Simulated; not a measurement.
The parent structure is RbBr in the rock salt structure (space group Fm-3m, No. 225; a = 7.018 Å). Axes: x, y, z lie along the cube axes.

Calculations: PBE (PAW; 420 eV plane waves; no spin-orbit coupling).

Before the change:

```
Quantity                            Result
---------------------  -------------------
Band gap                           4.19 eV
Volume per atom                   43.20 Å³
Valence-band top at Γ  0.00, 0.00, 0.00 eV
```

The change: biaxial strain +2.00 %, plane normal [001], relaxed out of plane (Cartesian); in-plane vectors clamped, the third vector and the atoms free.

Question: Predict the new band gap, volume per atom and valence-band top at Γ.

Answer: The band gap shrinks by 0.09 eV, from 4.19 eV to 4.10 eV; the volume per atom rises by 1.47 Å³ to 44.67 Å³; the valence-band top at Γ (three highest levels, from the VBM) changes from 0.00, 0.00, 0.00 eV to 0.00, -0.02, -0.02 eV.

No phonon test of stability was made.
